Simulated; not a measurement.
Consider CaF2 in the fluorite structure (space group Fm-3m, No. 225; a = 5.511 Å). Axes: x, y, z lie along the cube axes.

Modification: tensor shear ε_xz = −0.37 % (engineering shear γ = -0.0074), atoms relaxed at fixed cell.

All numbers come from PBE, no spin-orbit coupling.

**Question.** Give the band edges at the high-symmetry points of the new zone, measured from its valence-band maximum.

**Answer.** 
```csv
point,valence edge (eV),conduction edge (eV)
Γ,-0.25,7.14
X,0.00,8.05
F₂,-0.10,8.31
Σ₀,-0.10,8.31
Y₀,-0.09,8.29
U₀,-0.09,8.29
R,-0.81,9.25
W,-0.09,8.36
S,-0.81,9.25
T,0.00,8.05
```

The gap is 7.14 eV, indirect, X → Γ.

The cells carry an imposed strain or load. Whether these cells are dynamically stable was not tested. k-point labels follow each cell's own Brillouin zone.
